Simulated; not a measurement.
Results of r²SCAN (plane waves, PAW) for GaSe (P-6m2, No. 187).

Run with plane-wave cutoff 560 eV, 12×12×2 k mesh (along the axes of the cell as run), Fermi–Dirac smearing 0.01 eV, scalar-relativistic PAW data made under PBE.

Cell (relaxed at this level):

```cif
data_Ga4Se4
_chemical_formula_sum 'Ga4 Se4'
_space_group_name_H-M_alt 'P 1'
_space_group_IT_number 1
_cell_length_a 3.77211
_cell_length_b 3.77211
_cell_length_c 16.66638
_cell_angle_alpha 90.000
_cell_angle_beta 90.000
_cell_angle_gamma 120.000
loop_
_space_group_symop_operation_xyz
  'x, y, z'
loop_
_atom_site_label
_atom_site_type_symbol
_atom_site_fract_x
_atom_site_fract_y
_atom_site_fract_z
_atom_site_occupancy
Ga1 Ga 0.00000 0.00000 0.07318 1
Ga2 Ga 0.00000 0.00000 0.92682 1
Ga3 Ga 0.66667 0.33333 0.42682 1
Ga4 Ga 0.66667 0.33333 0.57318 1
Se1 Se 0.66667 0.33333 0.85766 1
Se2 Se 0.66667 0.33333 0.14234 1
Se3 Se 0.33333 0.66667 0.64234 1
Se4 Se 0.33333 0.66667 0.35766 1
```

### Question
Predict the band gap.

### Answer

band gap: 1.59 eV (direct)

Note: for a layered or molecular solid the relaxed cell lies over 5 % above the published volume, where the minimum can be shallow; the cell comes from a level without a dispersion term, which matters for the spacing of layers, chains or molecules; the volume lies 6 % above that of the published cell.

Spin–orbit coupling is not included.

Computed values are for the static lattice.

Cost on a shared machine: very roughly 6 core-minutes.
